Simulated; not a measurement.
# How far PBE and r2SCAN part for Eu, 6 layers

The reference is Eu in the bcc (W type) structure (space group Im-3m, No. 229; a = 4.384 Å; ferromagnetic). Axes: x, y, z lie along the cube axes.

(Cell as relaxed with PBE.)

Levels (PAW): PBE (420 eV, spin-orbit coupling left out); r2SCAN (500 eV, spin-orbit coupling left out).

Each level relaxes its own structure.

```tsv
base	PBE	r2SCAN
volume per atom	42.13 Å³	43.98 Å³
lattice parameter a	4.384 Å	4.447 Å
band gap	zero	zero
largest site moment	7.01 μB	7.32 μB
```

It is then changed as follows: a free-standing slab of 6 layers (6 atoms, 1 a layer) is cut normal to [110], with 15 Å of vacuum and the in-plane cell held at bulk.

```csv
quantity,PBE,r2SCAN
band gap,zero,zero
largest site moment,7.08 μB,7.31 μB
shortest interatomic distance,3.732 Å,3.774 Å
```

PBE's largest site moment lies 0.23 μB below r2SCAN's; PBE's shortest interatomic distance lies 0.042 Å below r2SCAN's (1.1 %); the two agree on the band gap. Neither level is exact; r2SCAN is the comparison here, not a measurement.

The magnetic state is the one reached from the starting moments; the real material's order can differ, and small cells can't hold many antiferromagnetic ones. The state of the 4f shell was not checked for lower solutions. No phonon test of stability was made.
